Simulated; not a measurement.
**Step by step: reaction energy**

This concerns the reaction energy. Reaction: SnS2 (CdI2 type) → SnS (Pnma) + S (Fddd). A negative value means that the right-hand side lies lower.

SnS (Pnma), 8 atoms in the cell. Conventional cell: a = 11.149 Å, b = 3.998 Å, c = 4.265 Å, α = 90.00°, β = 90.00°, γ = 90.00°.

SnS2 (CdI2 type, P-3m1), 3 atoms in the cell. Conventional cell: a = 3.669 Å, b = 3.669 Å, c = 5.810 Å, α = 90.00°, β = 90.00°, γ = 120.00°.

Setting: static, neutral cells (PAW) whose structures rest at the PBE+D3(BJ) level. The program runs with its default PAW set. Larger cells are relaxed from a start prepared with the learned potential CHGNet, on a coarser mesh till forces fall under 0.03 eV/Å, which some starts already meet. Spin-orbit coupling is left out.

Total energies of the cells in eV, at zero smearing width. They compare only within one column; the weights balance every element.

| cell | atoms | weight | PBE+D3(BJ) |
|---|---|---|---|
| SnS (Pnma) | 8 | +8 | -27711.42666 |
| S (Fddd) | 32 | +1 | -28872.18943 |
| SnS2 (CdI2 type) | 3 | −32 | -7830.39994 |

PBE+D3(BJ): 8 × (-27711.42666) + (-28872.18943) − 32 × (-7830.39994) = 9.195 eV; dividing by 32 gives 0.29 eV.

What follows from the PBE+D3(BJ) value: Per mole of the reaction as written, 0.287 eV × 96.485 = 27.7 kJ.
